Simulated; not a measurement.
Functionals compared on the (10-10) surface of wurtzite InN in its 1x1 cell (cut with top plane In + N, bottom plane In + N), outermost plane spacing 1.03 Å in the ideal cut, in the program (plane waves, PAW). The structure was relaxed with PBE; the other rows are single points on it, each with its references at the same level. Cutoff 420 eV (500 eV for r2SCAN).

Model: 20-atom slab, In10N10, 13.4 Å thick at the start, 7x5x1 mesh, Fermi-Dirac 0.025 eV, dipole correction, all atoms relaxed; start symmetry kept, larger cells not searched; no spin (none is expected on this non-polar face, where the N dangling bonds are filled and the In ones empty), no spin-orbit, no U. Its gap by band count is narrow, 0.17 eV on this mesh, and the smearing reaches across it. These notes are the PBE run's.

```csv
functional,surface energy (J/m²),rough cost of the single point
PBE,1.19,–
LDA,1.40,about 120 core-seconds (a rough figure)
PBEsol,1.30,around 120 core-seconds (rough)
RPBE,1.07,about 110 core-seconds (a rough figure)
r2SCAN,1.39,around 3 core-minutes (rough)
```

The program is an electronic-structure code.
